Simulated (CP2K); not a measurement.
CP2K is run on LuTe (Fm-3m, 2 atoms in the cell), and the run fails. The aim is a self-consistent single point with DFT LDA (Pade form), GPW, DZVP-MOLOPT-SR-GTH basis, GTH-PADE potentials (GTH_POTENTIALS).

Cell that was meant: a = 4.2151 Å, b = 4.2151 Å, c = 4.2151 Å, α = 60.00°, β = 60.00°, γ = 60.00°.

Part of the input:

```
      SCF_GUESS ATOMIC
      EPS_SCF 1E-6
      MAX_SCF 100
      ADDED_MOS 0
      &DIAGONALIZATION
        ALGORITHM STANDARD
      &END DIAGONALIZATION
```

The program printed (abridged):

```
 GLOBAL| Method name                                                        CP2K
 GLOBAL| Project name                                                       calc
 GLOBAL| Run type                                                   ENERGY_FORCE

 *******************************************************************************
 *   ___                                                                       *
 *  /   \                                                                      *
 * [ABORT]                                                                     *
 *  \___/             Extra MOs (ADDED_MOS) are required for smearing          *
 *    |                                                                        *
 *  O/|                                                                        *
 * /| |                                                                        *
 * / \                                                   qs_environment.F:2248 *
 *******************************************************************************

 ===== Routine Calling Stack =====

            2 qs_init_subsys
            1 CP2K
Abort(1) on node 0 (rank 0 in comm 0): application called MPI_Abort(MPI_COMM_WORLD, 1) - process 0
```

Question: From the messages shown, name the fault and mend the input.

Answer: The fault is too few bands; here the program stops on it instead of giving results. To fix it, set ADDED_MOS above 0, since smearing needs extra bands. Leaving the keyword out doesn't help, as CP2K adds none by default. The program stopped before any SCF iteration.

The sound input it was made from differs as follows (other fixes are possible):
```diff
-      ADDED_MOS 0
+      ADDED_MOS 6
```

With that input, the run converged in 11 iterations: free energy E − TS -7369.0143 eV; Fermi level (on the code's own zero) 8.95 eV; pressure -2.56 GPa (DFT LDA (Pade form), GPW, DZVP-MOLOPT-SR-GTH basis, GTH-PADE potentials (GTH_POTENTIALS)).

On the sound input: the starting cell comes from a database of published, mostly measured structures (it also holds non-ambient and calculated ones), without a prior relaxation at this level. Values carry the incompleteness of an atom-centred basis.
